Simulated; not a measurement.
The starting structures come from a database of crystals and need not be the phases stable at ambient conditions.

 Where the default PAW files enter, the runs use the earlier of the program's two default sets.

Evanescent states of CdHClO (P6_3mc, not sure to be the ambient phase, 8 atoms a cell, 15.1 Å³ an atom) along the normal of (001)

Computed with r2SCAN (plane waves, PAW).

No gap correction and no spin-orbit coupling; mid-gap values are interpolated between computed energies.

Energies count from the valence-band top; κ is the least over a 12×12 mesh across the current.

| E (eV) | κ (1/Å) | where |
|---|---|---|
| 0.07 | 0.223 | off Γ |
| 0.23 | 0.322 | Γ |
| 0.38 | 0.325 | Γ |
| 0.53 | 0.326 | Γ |
| 0.68 | 0.326 | Γ |
| 0.82 | 0.325 | Γ |
| 0.97 | ? | Γ |
| 1.12 | ? | Γ |
| 1.27 | ? | Γ |
| 1.43 | ? | Γ |
| 1.57 | ? | Γ |
| 1.73 | ? | Γ |
| 1.88 | ? | Γ |
| 2.02 | ? | Γ |
| 2.17 | ? | Γ |
| 2.33 | ? | Γ |
| 2.48 | 0.214 | Γ |
| 2.62 | 0.190 | Γ |
| 2.77 | 0.159 | Γ |
| 2.92 | 0.119 | Γ |
| 3.08 | 0.045 | Γ |

Q: Complete the blanks.

A: 
- 0.97, κ (1/Å): 0.323
- 1.12, κ (1/Å): 0.319
- 1.27, κ (1/Å): 0.314
- 1.43, κ (1/Å): 0.307
- 1.57, κ (1/Å): 0.299
- 1.73, κ (1/Å): 0.290
- 1.88, κ (1/Å): 0.279
- 2.02, κ (1/Å): 0.267
- 2.17, κ (1/Å): 0.252
- 2.33, κ (1/Å): 0.234
